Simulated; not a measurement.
**N on the 1x1 (111) surface of fcc Pt, one in a 2x2 cell, started at the site 'hollow Pt-Pt-Pt over Pt at depth 2.3 Å'**

All values below come from PBE (plane waves to 420 eV, PAW).

Set-up: 17 atoms, 6.9 Å thick at the start under the adsorbate (thin: gaps and levels are the slab's own); mesh 6x6x1; 0.1 eV smearing; dipole correction on; 8 atoms held, the rest relaxed; held to the start's symmetry, so lower structures may exist; no spin, no spin-orbit, no U, no dispersion correction. At the end it is bonded to 3 Pt. In PBE this state lies 0.27 eV over the lowest of the starts that converged ('hollow Pt-Pt-Pt over Pt at depth 4.6 Å').

```
Item                                                                                                                      Result
--------------------------------------------------------------------------------------  ----------------------------------------
adsorption energy against ½ N2(g)                                                                                        0.69 eV
work function of the top face                                                                                            5.76 eV
change of the work function                                                                                             0.086 eV
change of the step from the bottom to the top vacuum level, against the clean slab                                      0.067 eV
energy released by relaxation                                                                                            0.59 eV
height of the binding atom over the mean of the host atoms within 0.3 Å of the top one                                   1.099 Å
nearest host atoms of the binding atom                                                  Pt at 1.96 Å, Pt at 1.96 Å, Pt at 1.96 Å
largest move of a host atom                                                                                               0.12 Å
cost                                                                                                 very roughly 7 core-minutes
```

A negative adsorption energy means that the adsorbate is more stable on the surface than in its reference.
